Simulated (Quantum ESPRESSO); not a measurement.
```
N2
1.0
    4.10448     0.00000     0.00000
    0.00000     4.10448     0.00000
    0.00000     0.00000     5.37264
N
4
Direct
  0.93012   0.93012   0.00000
  0.09572   0.09572   0.00000
  0.59572   0.40428   0.50000
  0.40428   0.59572   0.50000
```

Computed with LDA (PZ), GBRV 1.5 ultrasoft (LDA) pseudopotentials (plane waves; Quantum ESPRESSO 7.5).

The set-up and first iterations of a Quantum ESPRESSO log for N2 (Amm2, 4 atoms in the cell):

```
     Message from routine setup:
     using ibrav=0 with symmetry is DISCOURAGED, use correct ibrav instead
     G-vector sticks info
     --------------------
     sticks:   dense  smooth     PW     G-vecs:    dense   smooth      PW
     Sum         949     761    221                29177    20929    3259

     bravais-lattice index     =            0
     lattice parameter (alat)  =       7.7563  a.u.
     unit-cell volume          =     610.8023 (a.u.)^3
     number of atoms/cell      =            4
     number of atomic types    =            1
     number of electrons       =        20.00
     number of Kohn-Sham states=           18
     kinetic-energy cutoff     =      40.0000  Ry
     charge density cutoff     =     200.0000  Ry
     scf convergence threshold =      1.0E-09
     mixing beta               =       0.7000
     number of iterations used =            8  plain     mixing
     energy convergence thresh.=      1.0E-04
   [... lines left out ...]

     ./n_lda_v1.2.uspp.F.UPF
     Pseudo is Ultrasoft + core correction, Zval =  5.0
     Using radial grid of  729 points,  4 beta functions with:
     Q(r) pseudized with  8 coefficients,  rinner =    0.900   0.900   0.900

     atomic species   valence    mass     pseudopotential
     N                 5.00    14.00700     N ( 1.00)

      4 Sym. Ops. (no inversion) found

   Cartesian axes

     site n.     atom                  positions (alat units)
         1        N      tau(   1) = (   0.9301220   0.9301220   0.0000000  )
         2        N      tau(   2) = (   0.0957200   0.0957200   0.0000000  )
         3        N      tau(   3) = (   0.5957200   0.4042800   0.6544849  )
         4        N      tau(   4) = (   0.4042800   0.5957200   0.6544849  )

     number of k points=     8
                       cart. coord. in units 2pi/alat
        k(    1) = (   0.0000000   0.0000000   0.0000000), wk =   0.1111111
        k(    2) = (   0.0000000   0.0000000  -0.3819798), wk =   0.1111111
        k(    3) = (   0.0000000   0.3333333   0.0000000), wk =   0.4444444
   [... 5 lines left out ...]

     Dense  grid:    29177 G-vectors     FFT dimensions: (  36,  36,  45)

     Smooth grid:    20929 G-vectors     FFT dimensions: (  32,  32,  45)

     Initial potential from superposition of free atoms

     starting charge      20.0000, renormalised to      20.0000
     Self-consistent Calculation

     iteration #  1     ecut=    40.00 Ry     beta= 0.70

     total energy              =     -80.25420007 Ry
     estimated scf accuracy    <       0.49575003 Ry

     iteration #  2     ecut=    40.00 Ry     beta= 0.70

     total energy              =     -80.35500977 Ry
     estimated scf accuracy    <       0.03679175 Ry

     iteration #  3     ecut=    40.00 Ry     beta= 0.70

     total energy              =     -80.36143999 Ry
     estimated scf accuracy    <       0.00100355 Ry
```

Question: The run is a relaxation of the atoms in a fixed cell, with a force threshold of 3.9e-05 Ry/bohr. How does it end?

Answer: The relaxation ended unconverged: BFGS gave up after 11 scf cycles and 7 steps, with a gradient error of 8.2e-04 Ry/bohr, still above the force threshold. The closing lines "End of BFGS Geometry Optimization" and "JOB DONE." appear all the same. It gives no final result for the task that was set. The log goes on:

```
   [... 3 blocks of this kind left out ...]

     iteration #  7     ecut=    40.00 Ry     beta= 0.70

     total energy              =     -80.36155456 Ry
     estimated scf accuracy    <       0.00000001 Ry

     iteration #  8     ecut=    40.00 Ry     beta= 0.70
     End of self-consistent calculation

     highest occupied, lowest unoccupied level (ev):    -5.8570    1.1955

!    total energy              =     -80.36155456 Ry
     estimated scf accuracy    <          1.3E-10 Ry

     convergence has been achieved in   8 iterations

     Forces acting on atoms (cartesian axes, Ry/au):

     atom    1 type  1   force =    -0.99295764   -0.99295764    0.00000000
     atom    2 type  1   force =     0.99288591    0.99288591    0.00000000
     atom    3 type  1   force =    -0.04007207    0.04014380    0.00000000
     atom    4 type  1   force =     0.04014380   -0.04007207    0.00000000

     Total force =     1.987463     Total SCF correction =     0.000018

     BFGS Geometry Optimization
     Energy error            =      4.0E+00 Ry
     Gradient error          =      9.9E-01 Ry/Bohr

     number of scf cycles    =   1
     number of bfgs steps    =   0

     energy             new  =     -80.3615545640 Ry

   [... lines left out ...]
     highest occupied, lowest unoccupied level (ev):    -5.7864    1.0582
!    total energy              =     -80.51803871 Ry
     Total force =     0.001940     Total SCF correction =     0.000002
   [... lines left out ...]

     End of BFGS Geometry Optimization

     Final energy             =     -80.5180387066 Ry

     File ./tmp/n2.bfgs deleted, as requested
Begin final coordinates

ATOMIC_POSITIONS (crystal)
N                0.9180565948        0.9180565948        0.0000000000
N                0.1077390394        0.1077390394        0.0000000000
N                0.5948689228        0.4051774430        0.5000000000
N                0.4051774430        0.5948689228        0.5000000000
End final coordinates

   JOB DONE.
```

The starting cell comes from a database of computed structures (which also holds hypothetical and non-ambient phases and stackings), without a prior relaxation at this level. Its lattice was rescaled by up to half a per cent. For this run, on top of that: one atom moved by 0.15 angstrom.

The run was DFT, LDA (PZ), plane waves, GBRV 1.5 ultrasoft (LDA) pseudopotentials. Main settings of its input:

```
key                                 value
-------------  --------------------------
ecutwfc                             40 Ry
ecutrho                            200 Ry
occupations                         fixed
potentials     {N: n_lda_v1.2.uspp.F.UPF}
K_POINTS            automatic 3 3 2 0 0 0
forc_conv_thr             3.9e-05 Ry/bohr
nbnd                                   18
conv_thr                         1e-09 Ry
```
